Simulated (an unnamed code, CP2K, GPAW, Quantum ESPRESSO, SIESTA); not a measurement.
# Mg₂NiH₄ (Imm2, 7 atoms in the cell) computed with different codes at matched settings

Self-consistent single point.

```
Mg2NiH4
1.0
   -2.26262     3.16457     2.29178
    2.26262    -3.16457     2.29178
    2.26262     3.16457    -2.29178
Mg Ni H
2 1 4
Cartesian
  0.00000   1.58443   2.33437
  2.26262   1.58013   0.04258
  0.00000   0.00000   0.17624
  2.26262  -1.69589   2.05619
  2.26262   1.69589   2.05619
  3.34212   0.00000   1.17743
  1.18313   0.00000   1.17743
```

Shared settings, as the unnamed code writes them: kpoints.mp_grid.grid = 7 7 7; scf.occupations.method = fermi_dirac; scf.occupations.width = 0.05 eV. Potentials and cutoffs stand in the table.

| code | model | pressure (GPa) | largest force (eV/Å) | gap on the mesh (eV) | cutoff |
|---|---|---|---|---|---|
| SIESTA | GGA PBEsol, numerical atomic orbitals TZP, PseudoDojo PBEsol standard norm-conserving potentials (rewritten from UPF to PSML) | -1.02 | 0.295 | 0.274 | grid 300 Ry |
| Quantum ESPRESSO | PBEsol, SSSP 1.1.2 efficiency (PBE) pseudopotentials | -1.60 | 0.097 | 0.308 | 55 Ry |
| CP2K | PBEsol, GPW, DZVP-MOLOPT-SR-GTH basis, GTH-PBE potentials (GTH_POTENTIALS) | -0.29 | – | – | grid 1000 Ry |
| GPAW | PBEsol, GPAW PAW datasets PBEsol (made by gpaw-setup) | -1.24 | 0.081 | 0.325 | 800 eV |
| unnamed code | PBEsol, PAW files made with PBE | -1.61 | 0.103 | 0.312 | default |

Size of the force on each atom (eV/Å): Sizes of forces hide their directions.

```csv
code,Mg1,Mg2,Ni3,H4,H5,H6,H7
SIESTA,0.072,0.072,0.133,0.270,0.270,0.295,0.288
Quantum ESPRESSO,0.058,0.058,0.032,0.097,0.097,0.079,0.079
GPAW,0.061,0.061,0.020,0.081,0.081,0.062,0.062
unnamed code,0.056,0.056,0.048,0.103,0.103,0.087,0.087
```

A dash marks a value that a program does not give, or that is left out as unsure.

No gap is tabulated for CP2K: it is not read from that output, or partly filled or unconverged empty levels leave it unsure.

Gaps are read on the mesh.

The spread over the programs that give each value: pressure within 1.32 GPa; largest force within 0.214 eV/Å; gap on the mesh within 0.051 eV.

SIESTA and CP2K use small atom-centred bases, whose incompleteness enters pressures, forces and empty levels differently from a plane-wave cutoff. The unnamed code's pressure is given at a fixed set of plane waves, as the other plane-wave codes print theirs; with its correction for the finite basis it is -1.50 GPa. In the pressure, CP2K (by 1.31) lies more than 1 GPa from the median of the plane-wave programs. In the force vectors, SIESTA (by 0.220) lies more than 0.08 eV/Å from the median of the plane-wave programs.

The starting cell comes from a database of computed structures (which also holds hypothetical and non-ambient phases and stackings), without a prior relaxation at this level.

Keys are those of the unnamed code.
